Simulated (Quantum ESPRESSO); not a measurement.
Quantum ESPRESSO run on LuFe₂B₂ (I4mm, 5 atoms in the cell): self-consistent single point.

Level of theory: PBEsol, PSlibrary PAW (PBE) pseudopotentials (plane waves; Quantum ESPRESSO).

```xyz
5
Lattice="-1.7141 1.7141 4.6381 1.7141 -1.7141 4.6381 1.7141 1.7141 -4.6381" Properties=species:S:1:pos:R:3 pbc="T T T"
Lu     0.0000     0.0000     0.0500
Fe     0.0000     1.7141     2.3191
Fe     1.7141     0.0000     2.3191
B      0.0000     0.0000     5.6242
B      0.0000     0.0000     3.6521
```
Moments meant for the start (each program seeds them in its own way; μB, in the order of the atoms Lu Fe Fe B B): 0.0 4.0 4.0 0.0 0.0.

Reference input (self-consistent single point, DFT, PBEsol, plane waves, PSlibrary PAW (PBE) pseudopotentials): ecutwfc = 55 Ry; ecutrho = 440 Ry; occupations = smearing; smearing = fd; degauss = 0.0073499 Ry; nspin = 2; input_dft = pbesol; K_POINTS = automatic 6 6 6 0 0 0; conv_thr = 1e-10 Ry; mixing_beta = 0.4. This run's input differs from it in these lines:

```diff
@@ -16,3 +16,3 @@
     smearing = 'fd',
-    degauss = 0.0073499,
+    degauss = 0.073499,
     nspin = 2,
@@ -36,3 +36,3 @@
 K_POINTS automatic
-6 6 6  0 0 0
+10 10 10  0 0 0
 CELL_PARAMETERS bohr
```

Output (repeated stretches shortened):

```
     Self-consistent Calculation

     iteration #  1     ecut=    55.00 Ry     beta= 0.40

     total energy              =    -959.82956287 Ry
     estimated scf accuracy    <       1.45085742 Ry

     total magnetization       =     3.76 Bohr mag/cell
     absolute magnetization    =     4.02 Bohr mag/cell

     iteration #  2     ecut=    55.00 Ry     beta= 0.40

     total energy              =    -959.72142010 Ry
     estimated scf accuracy    <       8.10446715 Ry

     total magnetization       =     1.75 Bohr mag/cell
     absolute magnetization    =     1.83 Bohr mag/cell

     iteration #  3     ecut=    55.00 Ry     beta= 0.40

   [... lines left out ...]

     total energy              =    -960.58016251 Ry
     estimated scf accuracy    <          5.7E-10 Ry

     total magnetization       =    -0.00 Bohr mag/cell
     absolute magnetization    =     0.00 Bohr mag/cell

     iteration # 18     ecut=    55.00 Ry     beta= 0.40

     Magnetic moment per site  (integrated on atomic sphere of radius R)
     atom   1 (R=0.205)  charge=  8.4237  magn=  0.0000
     atom   2 (R=0.171)  charge=  5.8750  magn= -0.0000
     atom   3 (R=0.171)  charge=  5.8750  magn= -0.0000
     atom   4 (R=0.155)  charge=  1.6809  magn= -0.0000
     atom   5 (R=0.155)  charge=  1.6656  magn= -0.0000
     End of self-consistent calculation

     Number of k-points >= 100: set verbosity='high' to print the bands.

     the Fermi energy is    13.6743 ev

!    total energy              =    -960.58016251 Ry
     estimated scf accuracy    <          9.0E-11 Ry
     smearing contrib. (-TS)   =      -0.82813366 Ry
     internal energy E=F+TS    =    -959.75202886 Ry

     total magnetization       =    -0.00 Bohr mag/cell
     absolute magnetization    =     0.00 Bohr mag/cell

     convergence has been achieved in  18 iterations

     Forces acting on atoms (cartesian axes, Ry/au):

     atom    1 type  1   force =     0.00000000    0.00000000   -0.02429758
     atom    2 type  2   force =     0.00000000    0.00000000    0.00919101
     atom    3 type  2   force =     0.00000000    0.00000000    0.00919101
   [... lines left out ...]

     Total force =     0.032012     Total SCF correction =     0.000009

          total   stress  (Ry/bohr**3)                   (kbar)     P=       63.74
   0.00069462   0.00000000   0.00000000          102.18        0.00        0.00
   0.00000000   0.00069462   0.00000000            0.00      102.18        0.00
   0.00000000   0.00000000  -0.00008933            0.00        0.00      -13.14

   JOB DONE.
```

The run converged in 18 iterations. Against the reference run the free energy falls by 1.22 eV/atom, the pressure goes from -5.11 to 6.37 GPa, the largest force goes from 0.594 to 0.625 eV/Å and the size of the net moment goes from 0.56 to 0.00 μB/atom. The full log also holds: “c_bands:  1 eigenvalues not converged”.

The starting cell comes from a database of computed structures (which also holds hypothetical and non-ambient phases and stackings), without a prior relaxation at this level. Its lattice was rescaled by up to half a per cent. One atom was moved a little off its site on purpose. Spin-orbit coupling is off. The starting moments vanished: the run ended non-magnetic, as is expected at so broad a Fermi–Dirac smearing, while the reference run on the same cell keeps its moment. This is not the ground state of the cold crystal. The fall in free energy is mostly the entropy term -TS of the smeared electrons, and the pressure of about 6 GPa belongs to this smearing too, so it doesn't tell how far the cell is from its equilibrium volume. The run holds only 21 bands for 33 electrons, which cuts off part of the thermal tail of the occupations: free energy and pressure are not converged in the number of bands.

Cost on one core of a shared machine: roughly 10 min.
